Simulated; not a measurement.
Starting geometry of a relaxation of a model of amorphous Ga24O41Ta2, as a machine-learned potential (CHGNet) left it. It is a model cell: composition and starting density were chosen by hand, and all elements were melted together.

```yaml
crystal:
  lattice:
    - [9.43188, 0.00000, 0.00000]
    - [0.00000, 9.43188, 0.00000]
    - [0.00000, 0.00000, 9.43188]
  atoms:
    - { symbol: Ga, position: [0.82988, 0.56974, 0.72105] }
    - { symbol: Ga, position: [0.68974, 0.78118, 0.54956] }
    - { symbol: Ga, position: [0.41188, 0.03306, 0.49909] }
    - { symbol: Ga, position: [0.18616, 0.92647, 0.26020] }
    - { symbol: Ga, position: [0.22838, 0.81136, 0.89606] }
    - { symbol: Ga, position: [0.17162, 0.08830, 0.68515] }
    - { symbol: Ga, position: [0.82101, 0.93410, 0.27699] }
    - { symbol: Ga, position: [0.99407, 0.26432, 0.88786] }
    - { symbol: Ga, position: [0.49760, 0.12879, 0.20708] }
    - { symbol: Ga, position: [0.51653, 0.47518, 0.07829] }
    - { symbol: Ga, position: [0.14100, 0.52864, 0.73815] }
    - { symbol: Ga, position: [0.88640, 0.45570, 0.16333] }
    - { symbol: Ga, position: [0.73920, 0.71597, 0.00956] }
    - { symbol: Ga, position: [0.00178, 0.67184, 0.41345] }
    - { symbol: Ga, position: [0.82389, 0.12640, 0.56721] }
    - { symbol: Ga, position: [0.28658, 0.50445, 0.45210] }
    - { symbol: Ga, position: [0.91580, 0.89902, 0.78931] }
    - { symbol: Ga, position: [0.49892, 0.87473, 0.78780] }
    - { symbol: Ga, position: [0.07388, 0.16866, 0.40704] }
    - { symbol: Ga, position: [0.19574, 0.61910, 0.13255] }
    - { symbol: Ga, position: [0.20200, 0.29422, 0.16462] }
    - { symbol: Ga, position: [0.73160, 0.02966, 0.98798] }
    - { symbol: Ga, position: [0.48236, 0.76200, 0.27417] }
    - { symbol: Ga, position: [0.46313, 0.54041, 0.75028] }
    - { symbol: O, position: [0.38867, 0.71428, 0.80691] }
    - { symbol: O, position: [0.87082, 0.10484, 0.37563] }
    - { symbol: O, position: [0.02381, 0.58343, 0.23221] }
    - { symbol: O, position: [0.12527, 0.10989, 0.22317] }
    - { symbol: O, position: [0.49525, 0.48954, 0.44696] }
    - { symbol: O, position: [0.01616, 0.33308, 0.07195] }
    - { symbol: O, position: [0.18060, 0.21459, 0.84544] }
    - { symbol: O, position: [0.65832, 0.86613, 0.89417] }
    - { symbol: O, position: [0.75313, 0.51772, 0.03309] }
    - { symbol: O, position: [0.30867, 0.66814, 0.32182] }
    - { symbol: O, position: [0.30791, 0.45986, 0.11564] }
    - { symbol: O, position: [0.84491, 0.86347, 0.09280] }
    - { symbol: O, position: [0.20265, 0.81478, 0.09526] }
    - { symbol: O, position: [0.19294, 0.33962, 0.36697] }
    - { symbol: O, position: [0.01185, 0.85633, 0.34676] }
    - { symbol: O, position: [0.59661, 0.14635, 0.89286] }
    - { symbol: O, position: [0.84894, 0.65437, 0.53874] }
    - { symbol: O, position: [0.11086, 0.91097, 0.76482] }
    - { symbol: O, position: [0.89227, 0.08842, 0.88236] }
    - { symbol: O, position: [0.51596, 0.88864, 0.59126] }
    - { symbol: O, position: [0.63583, 0.61316, 0.68868] }
    - { symbol: O, position: [0.54243, 0.67379, 0.10741] }
    - { symbol: O, position: [0.36378, 0.97574, 0.89121] }
    - { symbol: O, position: [0.15428, 0.62134, 0.91056] }
    - { symbol: O, position: [0.47716, 0.39964, 0.89177] }
    - { symbol: O, position: [0.31093, 0.45558, 0.65973] }
    - { symbol: O, position: [0.87955, 0.71345, 0.84669] }
    - { symbol: O, position: [0.39650, 0.94664, 0.28818] }
    - { symbol: O, position: [0.70427, 0.27822, 0.58257] }
    - { symbol: O, position: [0.37878, 0.14665, 0.67273] }
    - { symbol: O, position: [0.57282, 0.33138, 0.19872] }
    - { symbol: O, position: [0.21306, 0.02649, 0.48984] }
    - { symbol: O, position: [0.66985, 0.05002, 0.17129] }
    - { symbol: O, position: [0.66740, 0.80720, 0.35411] }
    - { symbol: O, position: [0.80458, 0.41716, 0.33609] }
    - { symbol: O, position: [0.12946, 0.60233, 0.54536] }
    - { symbol: O, position: [0.80371, 0.93859, 0.62978] }
    - { symbol: O, position: [0.01363, 0.18379, 0.60143] }
    - { symbol: O, position: [0.96394, 0.42806, 0.76531] }
    - { symbol: O, position: [0.51158, 0.17193, 0.40269] }
    - { symbol: O, position: [0.35590, 0.18339, 0.08016] }
    - { symbol: Ta, position: [0.62841, 0.35150, 0.40655] }
    - { symbol: Ta, position: [0.40772, 0.19046, 0.87319] }
```

All values below come from PBE, scalar-relativistic without spin-orbit coupling (plane waves to 420 eV, PAW). Sampling: the zone centre alone; Fermi-Dirac width 0.02 eV; no spin polarisation. The cell may change its shape at fixed volume.

Neighbours within Ga-Ga 2.68 Å, Ga-O 2.40 Å, Ga-Ta 2.90 Å, O-O 1.58 Å, O-Ta 2.60 Å, Ta-Ta 3.12 Å count as bonded. Two cations that share two anions don't count as bonded, nor two that share one unless they lie closer than Ga-Ga 2.61 Å, Ga-Ta 2.82 Å, Ta-Ta 3.04 Å.

Question: What does the relaxation do?

Answer: The energy falls by 18 meV/atom in 32 steps, and the largest force component goes from 0.39 to 0.029 eV/Å. The run converged. Stress components of up to 1.5 GPa stay. Mean coordination at one set of cut-offs (metal atoms count anions alone where O, N, F or Cl are present): Ga 4.58 to 4.58, O 2.95 to 2.95, Ta 5.50 to 5.50.

Question: How do the atoms move (Å, apart from the cell's own change and a common shift)?

Answer: 
| atom | dx | dy | dz |
|---|---|---|---|
| O48 | -0.51 | 0.17 | -1.41 |
| O60 | -0.21 | -0.71 | -0.53 |
| Ga11 | -0.16 | -0.51 | -0.63 |
| Ga4 | -0.19 | -0.24 | -0.47 |
| Ga1 | 0.42 | 0.28 | 0.22 |
| O37 | -0.13 | -0.28 | -0.36 |
| Ga14 | -0.29 | -0.35 | -0.11 |
| Ga3 | 0.10 | 0.19 | 0.41 |
| O40 | 0.10 | 0.26 | 0.36 |
| O59 | 0.01 | 0.44 | -0.02 |
| Ga5 | -0.25 | -0.19 | -0.30 |
| O38 | 0.27 | -0.22 | -0.23 |
| O52 | -0.17 | -0.15 | -0.35 |
| O51 | 0.00 | 0.18 | 0.36 |
| O62 | 0.26 | 0.27 | -0.13 |
| Ga17 | -0.21 | 0.23 | 0.23 |
| Ga19 | 0.29 | -0.23 | -0.02 |
| O45 | 0.02 | 0.26 | 0.24 |
| O63 | -0.27 | -0.21 | -0.05 |
| O42 | -0.15 | 0.26 | 0.15 |
| O54 | 0.13 | 0.24 | 0.16 |
| O25 | -0.10 | -0.10 | 0.27 |
| Ga22 | -0.01 | 0.11 | 0.28 |
| Ga20 | 0.16 | -0.08 | 0.21 |
| O39 | 0.01 | -0.25 | -0.09 |
| O56 | 0.07 | -0.01 | 0.26 |
| O58 | -0.03 | 0.08 | 0.25 |
| O53 | 0.14 | -0.04 | -0.22 |
| O36 | 0.00 | 0.16 | 0.20 |
| O31 | 0.04 | 0.25 | -0.01 |
| O35 | -0.06 | 0.00 | -0.24 |
| O34 | 0.15 | -0.18 | -0.05 |
| O26 | 0.20 | -0.08 | 0.09 |
| O41 | 0.06 | 0.11 | 0.19 |
| Ga15 | 0.20 | 0.09 | -0.07 |
| O44 | -0.07 | 0.03 | 0.21 |
| Ga16 | 0.08 | -0.18 | -0.10 |
| O43 | -0.03 | 0.07 | 0.21 |
| O50 | 0.05 | 0.04 | -0.20 |
| O28 | -0.06 | -0.19 | -0.03 |
| O32 | 0.07 | 0.15 | 0.10 |
| Ga6 | 0.05 | 0.18 | 0.05 |
| Ga2 | -0.01 | 0.01 | 0.19 |
| O61 | 0.00 | 0.13 | 0.12 |
| Ga13 | 0.01 | 0.09 | 0.15 |
| O29 | 0.15 | 0.00 | 0.07 |
| Ga21 | -0.01 | -0.14 | -0.09 |
| O57 | -0.04 | 0.01 | 0.16 |
| Ga9 | -0.10 | -0.10 | 0.08 |
| O55 | -0.08 | 0.04 | 0.13 |
| O46 | 0.09 | 0.06 | 0.12 |
| Ta67 | 0.06 | 0.00 | 0.14 |
| O30 | -0.12 | -0.07 | 0.05 |
| O27 | 0.06 | -0.05 | -0.12 |
| Ga23 | 0.09 | 0.09 | -0.05 |
| Ga7 | 0.06 | -0.03 | 0.12 |
| O33 | -0.12 | 0.00 | 0.05 |
| Ga8 | 0.02 | 0.10 | 0.08 |
| Ga18 | 0.00 | -0.04 | 0.12 |
| O49 | -0.01 | 0.11 | 0.05 |
| Ga24 | -0.05 | 0.07 | 0.06 |
| O64 | -0.01 | -0.10 | -0.02 |
| Ga12 | -0.04 | -0.05 | -0.08 |
| Ta66 | 0.03 | 0.07 | -0.03 |
| O47 | 0.03 | 0.00 | -0.07 |
| O65 | -0.03 | -0.02 | -0.04 |
| Ga10 | 0.03 | 0.01 | -0.01 |
